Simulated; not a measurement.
Structure of amorphous C₅₄Ti₆ (periodic cell): The frame is taken from the quench, at a set temperature of 300 K (mean kinetic temperature of the stretch 446 K), run with the CHGNet potential and a short-range wall. The volume is set by the preparation, not predicted. It is a model cell: composition and starting density were chosen by hand, and all elements were melted together. Levels lie close to the Fermi energy in this frame, and no moments were tried. The stretch lasted under a few ps.

```xyz
60
Lattice="8.7747 0.0000 0.0000 0.0000 8.7747 0.0000 0.0000 0.0000 8.7747" Properties=species:S:1:pos:R:3 pbc="T T T"
C      0.7031     1.3805     5.2799
C      8.7650     7.8789     6.6307
C      0.5509     4.0064     1.6136
C      6.9050     4.3394     1.4874
C      6.1456     2.2612     4.5857
C      3.4447     3.6497     1.0135
C      0.9818     1.1239     3.8771
C      3.2378     2.0796     3.0330
C      1.1861     7.0715     6.4695
C      7.5041     3.3180     7.1575
C      6.1382     5.3041     6.6515
C      6.1327     3.9248     6.9908
C      1.5303     5.2467     1.5540
C      8.5258     5.0542     5.9767
C      7.4860     7.2345     6.6734
C      4.9651     1.8662     1.1245
C      1.9321     3.5248     5.1597
C      5.9417     8.4047     1.0525
C      6.2305     8.5911     8.4426
C      3.7116     3.1449     7.2541
C      5.0399     3.2657     7.6902
C      1.1371     6.5357     1.8063
C      0.7997     8.7595     3.1124
C      4.8319     6.1028     3.6552
C      2.9469     4.8874     1.5436
C      5.7931     0.8521     1.8061
C      5.3421     2.0855     8.5297
C      7.9360     2.9442     8.4296
C      4.3248     5.2649     4.4721
C      2.1097     2.0375     8.4858
C      2.7897     8.3703     7.7897
C      0.9382     2.7537     2.0711
C      7.4105     5.8450     6.3980
C      2.8960     3.1635     8.4693
C      6.5396     3.9046     2.7556
C      3.8779     2.5247     1.7687
C      3.7349     6.4712     6.6434
C      8.7108     0.4013     6.0007
C      6.1565     7.6271     7.3319
C      0.8364     2.7942     5.6209
C      6.0451     1.1319     7.8484
C      5.1151     7.3955     3.1496
C      8.0783     3.8874     0.8440
C      5.1482     6.5260     6.9282
C      5.4833     7.3368     1.8508
C      3.4389     5.5217     5.6765
C      2.1393     4.8929     5.6166
C      1.8531     2.0020     2.9807
C      2.5499     7.2312     7.1198
C      0.8972     7.6525     2.4005
C      8.4870     3.6487     6.1288
C      2.4671     0.8038     8.0626
C      1.0391     5.7388     6.0017
C      5.8823     3.4464     3.8650
Ti     7.6401     2.1019     2.9028
Ti     6.7221     0.6662     5.8743
Ti     4.8979     0.7711     3.6005
Ti     3.9296     3.2527     5.0777
Ti     0.3576     1.5439     0.4179
Ti     4.9901     5.2234     1.7429
```

Calculation: PBE, scalar-relativistic without spin-orbit coupling (plane waves to 420 eV, PAW). Sampling: one k-point at (1/4, 1/4, 1/4); Fermi-Dirac width 0.05 eV; no spin polarisation. One k-point is coarse where levels lie close to the Fermi energy, as here: forces can move by some tenths of an eV/Å on a denser mesh.

Q: What static pressure (without the ions' kinetic part) does the frame have on this sampling and cutoff?

A: -2.13 GPa

Q: Which atoms bear the largest forces, and how large is the r.m.s. force component?

A: C29 (3.44 eV/Å along [-0.46, -0.40, 0.79]), C31 (3.40 eV/Å along [-0.30, 0.89, 0.35]), C45 (3.34 eV/Å along [0.27, -0.27, -0.92]), C2 (3.34 eV/Å along [0.35, 0.66, -0.67]), C9 (3.25 eV/Å along [0.64, -0.62, 0.46]), C34 (3.19 eV/Å along [0.66, 0.05, -0.75]), C46 (3.17 eV/Å along [-0.06, -0.69, -0.72]), C28 (2.98 eV/Å along [0.77, 0.48, 0.42]). The r.m.s. component is 1.20 eV/Å.
